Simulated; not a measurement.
```xyz
32
Lattice="-5.5065 5.5076 5.4781 5.5101 -5.5057 5.4798 5.5057 5.5049 -5.4762" Properties=species:S:1:pos:R:3 pbc="T T T"
Si     5.5189     2.8446    -2.7408
Ga     5.4660     0.0421     0.0180
Ga     5.4961    -2.8102     2.7206
Ga     2.7379     5.5206    -2.7035
Si     0.0400    -0.0100     0.0074
Si     2.7720     2.7465    -0.0572
Ga     2.7344     0.0063     2.6918
Si     5.5024     2.7258     2.7417
Ga     2.7604    -2.7736     5.5413
Ga     0.0477     5.5274     0.0091
Ga     0.0304     2.7906     2.7315
Ga     2.7522     5.5103     2.7986
Si    -0.0302    -0.0121     5.4845
Ga     2.7576     2.7451     5.4112
Ga    -2.7560     5.4906     2.6748
Si    -2.7731     2.7379     5.5249
P      1.2960    -1.3282     4.1221
Si     6.8526     1.4065     1.4037
P      1.4486     4.0541    -1.3397
P     -1.3938     1.3633     4.1919
Si     1.3830     1.3805     1.3103
P      4.1623     4.1092     1.3371
Si     4.1521     1.3529     4.0863
P     -4.1653     4.0944     4.1106
P     -1.3639     4.1374     1.3498
Si     1.3938     6.9267     1.4214
Si     1.3440     4.1715     4.1503
P      4.2133    -4.2158     4.1638
P      1.3328     1.2856     6.7972
P      4.1952     4.1589    -4.0859
P      4.1222     1.4990    -1.4379
Si     4.0812    -1.3966     1.3456
```

The mixing enthalpy is taken against the end members in the zinc blende type, relaxed in the same cell and mesh.

Levels used, each named beside its values: PBE (plane waves to 420 eV, PAW); HSE06 (plane waves to 420 eV, PAW). Geometries and values that name no level are of the first. No spin–orbit coupling; PBE gaps are too small against experiment. Its k-point mesh 3×3×3, Fermi–Dirac width 0.01 eV. HSE06 ran on meshes of its own (2×2×2); its edges and gaps are taken over the mesh and over extra points off it, mostly where PBE has its edges.

**Question.** Give the composition and order of this alloy cell, and its volume, bond lengths, mixing enthalpy and gap.

**Answer.** A 32-atom cell of (Ga,Si)(P,Si) started in the zinc blende structure, site fractions Ga 0.625, Si 0.375, P 0.625, Si 0.375, short-range order -0.07 among the nearest mixed sites of the first mixed sublattice (0 is random, a negative value favours unlike neighbours), space group P1 at the end.
* **volume per atom**: 20.77 Å³
* **Ga–P bonds (within 1.22 times the sum of covalent radii)**: 2.425 Å on average, from 2.351 to 2.500 (23)
* **P–Si bonds (within 1.22 times the sum of covalent radii)**: 2.333 Å on average, from 2.260 to 2.404 (17)
* **Ga–Si bonds (within 1.22 times the sum of covalent radii)**: 2.387 Å on average, from 2.355 to 2.427 (17)
* **Si–Si bonds (within 1.22 times the sum of covalent radii)**: 2.343 Å on average, from 2.314 to 2.382 (7)
* **mixing enthalpy per site of the first mixed sublattice**: 248 meV
* **departure of the mean lattice parameter from Vegard's line**: under 0.15 %, inside the noise of the relaxations
* **PBE gap over the mesh and listed points off it**: 0.32 eV
* **HSE06 gap (2×2×2 mesh)**: 0.85 eV
